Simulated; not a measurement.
## Pressure series in Co2C

The reference is Co2C (space group Pnnm, No. 58; a = 4.301 Å, b = 4.314 Å, c = 2.840 Å; non-magnetic).

Cell and atoms are relaxed at each pressure.

Method: PBEsol (PAW, no spin-orbit coupling), earlier PAW set.

Two rows of this table had their results exchanged by mistake.

| pressure | volume per atom (Å³) | shortest distance (Å) | band gap |
|---|---|---|---|
| pressure −2 GPa | 8.84 | 1.881 | zero |
| pressure −1 GPa | 8.81 | 1.879 | zero |
| pressure 0.3 GPa | 8.77 | 1.877 | zero |
| pressure 0.7 GPa | 8.57 | 1.862 | zero |
| pressure 1.5 GPa | 8.74 | 1.874 | zero |
| pressure 3 GPa | 8.69 | 1.871 | zero |
| pressure 5 GPa | 8.64 | 1.867 | zero |
| pressure 7.5 GPa | 8.76 | 1.876 | zero |
| pressure 10 GPa | 8.50 | 1.858 | zero |

### Question
Which two?

### Answer
The rows for pressure 0.7 GPa and pressure 7.5 GPa: the volume has to fall steadily with pressure, so 8.76 Å³ belongs to pressure 0.7 GPa and 8.57 Å³ to pressure 7.5 GPa.

Load acts through the strain it causes; cell and atoms are relaxed under it. No phonon test of stability was made. No other phases were tried under pressure. Seeded moments were not kept for the base. The final runs are not spin-polarised.
